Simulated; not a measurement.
This concerns the formation energy of the neutral Ti_i in Si (diamond, Fd-3m). Reaction: Ti (hcp) + 16 Si (diamond) → cell A.

Cell A: a supercell of 16 sites of Si (diamond, Fd-3m) with Ti off the lattice sites (10 Si at 2.44–2.77 Å); spin state with PBE: net moment 1.0 μB a cell, k-point mesh 5×5×5.
```yaml
crystal:
  lattice:
    - [7.73573, 0.00000, 0.00000]
    - [3.86787, 6.69934, 0.00000]
    - [3.86787, 2.23311, 6.31620]
  atoms:
    - { symbol: Si, position: [0.12841, 0.12159, 0.12159] }
    - { symbol: Si, position: [0.99671, 0.00110, 0.00110] }
    - { symbol: Si, position: [0.12841, 0.12159, 0.62841] }
    - { symbol: Si, position: [0.00358, 0.98926, 0.50358] }
    - { symbol: Si, position: [0.12841, 0.62841, 0.12159] }
    - { symbol: Si, position: [0.00358, 0.50358, 0.98926] }
    - { symbol: Si, position: [0.12500, 0.62500, 0.62500] }
    - { symbol: Si, position: [0.00358, 0.50358, 0.50358] }
    - { symbol: Si, position: [0.62500, 0.12500, 0.12500] }
    - { symbol: Si, position: [0.50110, 0.00110, 0.00110] }
    - { symbol: Si, position: [0.62159, 0.12159, 0.62841] }
    - { symbol: Si, position: [0.50110, 0.00110, 0.49671] }
    - { symbol: Si, position: [0.62159, 0.62841, 0.12159] }
    - { symbol: Si, position: [0.50110, 0.49671, 0.00110] }
    - { symbol: Si, position: [0.62159, 0.62841, 0.62841] }
    - { symbol: Si, position: [0.48926, 0.50358, 0.50358] }
    - { symbol: Ti, position: [0.87500, 0.37500, 0.37500] }
```

Reference: Ti (hcp, P6₃/mmc), 2 atoms in the cell; spin state with PBE: run without spin, k-point mesh 24×24×14 on the run's own vectors. Conventional cell: a = b = 2.940 Å, c = 4.654 Å, α = β = 90.00°, γ = 120.00°.

Reference: Si (diamond, Fd-3m), 16 atoms in the cell, a perfect crystal on lattice vectors that match the other cells', k-point mesh 5×5×5 on the run's own vectors.

Computed with an electronic-structure code (plane waves, PAW), the program's default PAW set, cutoff 420 eV. The structures are at rest with PBE, within the held lattices. Neutral cells; Fermi-Dirac smearing of at most 0.10 eV in the solids, energies taken to zero width. A dispersion term (D3(BJ), or D4 for r2SCAN) was computed beside these levels and is taken off wherever the name lacks it. Nuclei at rest; no vibrational terms. The structures are the rest points that the relaxations reached, not proven lowest. Spin states are those reached from the starting moments, not proven ground states. No correction for cell size. The cell is small for its defects, so this is an ordered compound on the host's lattice rather than an isolated defect.

**Question.** Give the value at the level PBE.

**Answer.** 1.53 eV, for Ti (hcp) + 16 Si (diamond) → cell A.

The program is a quantum-chemistry and plane-wave code.
